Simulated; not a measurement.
Output of an unnamed-code run (abridged):

```
Pseudopotentials: kind: paw
Pseudopotential: Mg, paw, valence charge 10
Pseudopotential: Sc, paw, valence charge 11
Crystal: 2 atoms, lattice volume = 49.307 Å³
Basis set: ecut = 420 eV, 949 PW (Γ)
Bands: 15, of which v1, the nominal top of the filled ones, is band 11 counted from 1 (10 counted from 0)
Symmetry: 48 space group operations
Space group: Pm-3m (ITA 221), of the structure as read, at distance tolerance 3.7e-5 Å
k-points: 84 of 1728
PAW frozen core: Mg, regenerated for the run's functional, and the local potential with it
PAW frozen core: Sc, regenerated for the run's functional, and the local potential with it
Initial density: superposition of atomic densities (chi_scale 0.1, normalization cell, long waves kept (reshape's long-wave potential 0.00 eV rms))
Initial wavefunctions: pseudopotential atomic-orbital guess
Eigensolver: davidson
Functional: x = slater, c = lda
SCF iter   1: F=—  HF=-3990.685308 eV  |F-HF|=—  |Δ(HF+E_count)|=         —  Δρ=1.94e-2  dr2=2.51e-1  ethr=3.10e-3  ⟨swp⟩=5.0  Hψ=5527  notcnv=0
all-band conjugate gradients solve this SCF's bands
preconditioner: auto → none
SCF iter   2: F=—  HF=-3990.637464 eV  |F-HF|=—  |Δ(HF+E_count)|=   4.78e-2  Δρ=1.23e-2  dr2=1.11e-1  ethr=1.20e-3  ⟨swp⟩=2.0  Hψ=2229  notcnv=0
SCF iter   3: F=—  HF=-3990.602633 eV  |F-HF|=—  |Δ(HF+E_count)|=   3.48e-2  Δρ=8.68e-4  dr2=3.77e-4  ethr=5.28e-4  ⟨swp⟩=2.6  Hψ=2005  notcnv=0
SCF iter   4: F=—  HF=-3990.602721 eV  |F-HF|=—  |Δ(HF+E_count)|=   8.76e-5  Δρ=3.82e-4  dr2=7.09e-5  ethr=1.79e-6  ⟨swp⟩=2.0  Hψ=2051  notcnv=0
SCF iter   5: F=—  HF=-3990.602686 eV  |F-HF|=—  |Δ(HF+E_count)|=   3.46e-5  Δρ=3.39e-5  dr2=2.44e-7  ethr=3.38e-7  ⟨swp⟩=2.0  Hψ=2169  notcnv=0
SCF iter   6: F=-3990.602686 eV  HF=-3990.602687 eV  |F-HF|=3.86e-8  |Δ(HF+E_count)|=   4.61e-7  Δρ=7.56e-6  dr2=3.58e-8  ethr=4.76e-10  ⟨swp⟩=5.9  Hψ=5464  notcnv=0
SCF 1 converged in 6 iterations: F = -3990.602686 eV  dr2 = 3.58e-8
SCF converged after 6 iterations
Free energy (F): -3990.602686 eV
Harris-Foulkes:  -3990.602687 eV  (|F-HF|=3.86e-8)
Internal energy: -3990.520137 eV  (E = F + TS)
E sigma→0 (E₀):  -3990.561412 eV
Entropy (-TS):   -0.082550 eV (-41.275 meV/atom)
Fermi energy:    6.721142 eV
--- Per-component energies (eV) ---
  E_band       = -537.156126
  E_kinetic    = 273.945339
  E_local      = -2593.065275  (includes V_loc(G=0)·N_el)
  E_nonlocal   = 342.750858
  E_hartree    = 896.985876
  E_xc         = -109.260145
  E_vxc        = -136.640181  (∫ρ·V_xc dr)
  E_paw        = -1224.768261  (= ΣΔE_a)
  E_vpaw       = -218.116725  (= ΣTr[D̂ρ^β])
  E_aug_tail   = -0.000103  (compensation charges beyond the density's cutoff)
  E_ewald      = -1577.563828
  E_core_change = 0.455402  (= ΣΔE_core)
  E_smearing   = -0.082550  (= −TS)
  E_closure    = 0.000000  (closes the sum)
  Σ components = -3990.602686   (vs F -3990.602686, Δ=0.00e0)
--- Forces (eV/Å), atoms counted from 1 ---
  atom   1  Mg     0.00000000     0.00000000    -0.00000000
  atom   2  Sc     0.00000000     0.00000000     0.00000000
  max |Σ_I F_I| component: 1.68e-29 eV/Å
--- Stress (GPa, compression-positive) ---
       -5.586248      -0.000000       0.000000
       -0.000000      -5.586248       0.000000
        0.000000       0.000000      -5.586248
  P = ⅓ Tr σ = -5.5862 GPa (-55.862 kbar)
  The stress holds the Pulay correction. Without it, at fixed plane waves, as pw.x and ABINIT print it: P = -5.5928 GPa
--- Band table (eV; the first three rows and the last of 84) ---
  k-point 0: bands = ["-67.7861", "-42.7242", "-35.2119", "-35.2119", "-35.2119", "-21.5751", "-21.5751", "-21.5751", "0.9411", "6.6225", "6.6225", "8.8819", "8.8819", "8.8819", "11.5917"]
  k-point 1: bands = ["-67.7861", "-42.7239", "-35.2121", "-35.2119", "-35.2119", "-21.5797", "-21.5747", "-21.5747", "1.0256", "6.5953", "6.6539", "8.7813", "8.7813", "8.8897", "11.1397"]
  k-point 2: bands = ["-67.7861", "-42.7231", "-35.2127", "-35.2119", "-35.2119", "-21.5923", "-21.5737", "-21.5737", "1.2765", "6.4568", "6.7423", "8.5459", "8.5459", "8.9111", "10.3551"]
  k-point 83: bands = ["-67.7858", "-42.7106", "-35.2147", "-35.2147", "-35.2147", "-21.6282", "-21.6282", "-21.6282", "5.8152", "5.8152", "5.8152", "9.4753", "9.5522", "9.5522", "9.5522"]
```

The structure:

```xyz
2
Lattice="3.6669 0.0000 0.0000 0.0000 3.6669 0.0000 0.0000 0.0000 3.6669" Properties=species:S:1:pos:R:3 pbc="T T T"
Mg     0.0000     0.0000     0.0000
Sc     1.8335     1.8335     1.8335
```

Q: Reconstruct the input of this run.

A: Other spellings and defaults could give the same log, and not every line can be read from it. The input that was run (DFT, LDA (PW92), plane waves, PAW files made with PBE):

Unnamed-code input:
```yaml
# MgSc
crystal:
  lattice:
    - [3.666940, 0.000000, 0.000000]
    - [0.000000, 3.666940, 0.000000]
    - [0.000000, 0.000000, 3.666940]
  atoms:
    - { symbol: Mg, position_ang: [0.000000, 0.000000, 0.000000] }
    - { symbol: Sc, position_ang: [1.833470, 1.833470, 1.833470] }
basis:
  ecutwfc: 420.0 eV
kpoints:
  mp_grid: { grid: [12, 12, 12] }
hamiltonian:
  xc: lda
  pseudopotentials: { paw: { folder: ./paw }, kind: paw }
scf:
  occupations: { method: fermi_dirac, width: 0.1 eV }
output:
  forces: true
  eigenvalues: true
  stress: true
```

The starting cell comes from a database of computed structures (which also holds hypothetical and non-ambient phases and stackings), without a prior relaxation at this level. Its lattice was rescaled by a random factor within 2.5 % of one. With a pressure of about -6 GPa the cell is away from its equilibrium volume at this level. The unnamed code's pressure includes its estimate of the finite-basis (Pulay) stress.

The unnamed code is a quantum-chemistry and plane-wave program.
